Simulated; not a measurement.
**Rh: Rh → C**

Start from Rh in the fcc (Cu type) structure (space group Fm-3m, No. 225; a = 3.7800 Å).

Perturbation: C takes the place of Rh on all its sites; the structure is relaxed again.

Calculations: Kohn–Sham DFT with the PBEsol functional, run with PAW and 420 eV plane waves, no spin-orbit coupling. Γ-centred 26×26×26 mesh, Fermi–Dirac width 0.05 eV, for the changed cell.

```tsv
quantity	base	changed	shift
lattice parameter a	7.143 bohr	5.737 bohr	-1.406 bohr
space group	Fm-3m (No. 225)	Fm-3m (No. 225)	–
shortest interatomic distance	5.051 bohr	4.057 bohr	-0.994 bohr
band gap	zero	zero	–
```

Final structure:

```xyz
1
Lattice="0.0000 1.5180 1.5180 1.5180 0.0000 1.5180 1.5180 1.5180 0.0000" Properties=species:S:1:pos:R:3 pbc="T T T"
C      0.0000     0.0000     0.0000
```

Cost of the whole job for the changed cell (relaxation, final SCF and bands): roughly 14 core-seconds.

No phonon test of stability was made. As relaxed here, C is a hypothetical phase, not in the database extracts checked. The final runs are not spin-polarised.
